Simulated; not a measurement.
# ZrSe2, response to strain

Consider ZrSe$_{2}$ in the CdI2 type structure (space group P-3m1, No. 164; layered, stacked along the Cartesian z axis; relaxed with 0.1 eV smearing).

```xyz
3
Lattice="3.6598 0.0000 0.0000 -1.8299 3.1695 0.0000 0.0000 0.0000 5.8412" Properties=species:S:1:pos:R:3 pbc="T T T"
Zr     0.0000     0.0000     0.0000
Se     0.0000     2.1130     1.6084
Se     1.8299     1.0565     4.2329
```

Cartesian axes are those of the cell as printed.

Strains are applied to the cell and any free atomic positions relax; under biaxial strain the out-of-plane vector relaxes too.

Level of theory: PBEsol-D3(BJ) (PAW; 420 eV plane waves; without spin-orbit coupling).

Candidates:
(a) biaxial strain −1.50 %, plane normal [001], relaxed out of plane
(b) biaxial strain +3.00 %, plane normal [001], relaxed out of plane
(c) biaxial strain +1.00 %, plane normal [001], relaxed out of plane
(d) biaxial strain +2.50 %, plane normal [001], relaxed out of plane

Problem. Order them by out-of-plane strain, highest first.

Solution. (a) biaxial strain −1.50 %, plane normal [001], relaxed out of plane (+0.60 %), (c) biaxial strain +1.00 %, plane normal [001], relaxed out of plane (-0.41 %), (d) biaxial strain +2.50 %, plane normal [001], relaxed out of plane (-1.02 %), (b) biaxial strain +3.00 %, plane normal [001], relaxed out of plane (-1.23 %)

Whether these cells are dynamically stable was not tested. The final runs are not spin-polarised.
